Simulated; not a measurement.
A self-consistent single point of Te₂Ru (Pnnm, 6 atoms in the cell) with the unnamed code.

Computed with PBEsol, PAW files made with PBE (plane waves; the unnamed code).

The change in words: lattice scaled by 0.98. Reference geometry:
```yaml
crystal:
  lattice:
    - [5.27597, 0.00000, 0.00000]
    - [0.00000, 6.37117, 0.00000]
    - [0.00000, 0.00000, 3.99973]
  atoms:
    - { symbol: Te, position: [0.21981, 0.36691, 0.00000] }
    - { symbol: Te, position: [0.78019, 0.63309, 0.00000] }
    - { symbol: Te, position: [0.71981, 0.13309, 0.50000] }
    - { symbol: Te, position: [0.28019, 0.86691, 0.50000] }
    - { symbol: Ru, position: [0.00000, 0.00000, 0.00000] }
    - { symbol: Ru, position: [0.50000, 0.50000, 0.50000] }
```

Reference input (self-consistent single point, DFT, PBEsol, plane waves, PAW files made with PBE): kpoints.mp_grid.grid = 3 3 4; hamiltonian.xc = pbesol; hamiltonian.pseudopotentials = {kind: paw} (an earlier, softer set of the program's PAW files); scf.occupations.method = fermi_dirac; scf.occupations.width = 0.01 eV. This run's input differs from it in these lines:

```diff
@@ -2,5 +2,5 @@
   lattice:
-    - [5.27597200, 0.00000000, 0.00000000]
-    - [0.00000000, 6.37117400, 0.00000000]
-    - [0.00000000, 0.00000000, 3.99973400]
+    - [5.17045300, 0.00000000, 0.00000000]
+    - [0.00000000, 6.24375100, 0.00000000]
+    - [0.00000000, 0.00000000, 3.91973900]
   atoms:
```

Output, abridged:

```
SCF iter   1: F=—  HF=-39242.116080 eV  |F-HF|=—  |Δ(HF+E_count)|=         —  Δρ=5.64e-2  dr2=2.72e0  ethr=3.10e-3  ⟨swp⟩=7.2  Hψ=2754  notcnv=0
all-band conjugate gradients solve this SCF's bands
preconditioner: auto → Resta (q_TF=auto, 2.606 Å⁻¹)
SCF iter   2: F=—  HF=-39241.525522 eV  |F-HF|=—  |Δ(HF+E_count)|=   5.91e-1  Δρ=2.90e-2  dr2=7.12e-1  ethr=2.83e-3  ⟨swp⟩=2.0  Hψ=892  notcnv=0  defer=34
   [... lines left out ...]
SCF iter   5: F=—  HF=-39241.326370 eV  |F-HF|=—  |Δ(HF+E_count)|=   2.39e-4  Δρ=2.75e-4  dr2=1.10e-4  ethr=1.21e-6  ⟨swp⟩=2.0  Hψ=1294  notcnv=0  defer=37
SCF iter   6: F=—  HF=-39241.326372 eV  |F-HF|=—  |Δ(HF+E_count)|=   1.80e-6  Δρ=5.57e-5  dr2=5.34e-6  ethr=1.15e-7  ⟨swp⟩=3.0  Hψ=1244  notcnv=0  defer=37
SCF iter   7: F=—  HF=-39241.326375 eV  |F-HF|=—  |Δ(HF+E_count)|=   3.58e-6  Δρ=1.78e-5  dr2=4.51e-7  ethr=5.56e-9  ⟨swp⟩=2.0  Hψ=1162  notcnv=0  defer=37
SCF iter   8: F=-39241.326375 eV  HF=-39241.326375 eV  |F-HF|=1.63e-9  |Δ(HF+E_count)|=   3.31e-8  Δρ=4.25e-6  dr2=2.84e-8  ethr=1.04e-10  ⟨swp⟩=12.6  Hψ=3248  notcnv=0
SCF 1 converged in 8 iterations: F = -39241.326375 eV  dr2 = 2.84e-8
Free energy (F): -39241.326375 eV
Internal energy: -39241.326375 eV  (E = F + TS)
E sigma→0 (E₀):  -39241.326375 eV
Fermi energy:    15.940977 eV
--- Forces (eV/Å), atoms counted from 1 ---
  atom   1  Te    -0.00283099    -0.06798622     0.00000000
  atom   2  Te     0.00283099     0.06798622     0.00000000
  atom   3  Te    -0.00283099     0.06798622     0.00000000
  atom   4  Te     0.00283099    -0.06798622     0.00000000
  atom   5  Ru     0.00000000    -0.00000000     0.00000000
  atom   6  Ru     0.00000000     0.00000000     0.00000000
--- Stress (GPa, compression-positive) ---
        8.541574      -0.000000      -0.000000
       -0.000000       9.980013      -0.000000
       -0.000000      -0.000000       9.876048
  P = ⅓ Tr σ = 9.4659 GPa (94.659 kbar)
  The stress holds the Pulay correction. Without it, at fixed plane waves, as pw.x and ABINIT print it: P = 9.3631 GPa
```

The run converged in 8 iterations. Against the reference run the free energy goes up by 39.0 meV/atom, the pressure goes from 0.52 to 9.47 GPa, the largest force goes from 0.118 to 0.068 eV/Å and the gap on the mesh goes from 0.454 to 0.533 eV.

The starting cell comes from a database of computed structures (which also holds hypothetical and non-ambient phases and stackings), without a prior relaxation at this level. Its lattice was rescaled by a random factor within 2.5 % of one. For this run, on top of that: lattice scaled by 0.98. Spin-orbit coupling is off. With a pressure of about 9 GPa the cell is away from its equilibrium volume at this level. The unnamed code's pressure includes its estimate of the finite-basis (Pulay) stress.

Keys are those of the unnamed code.
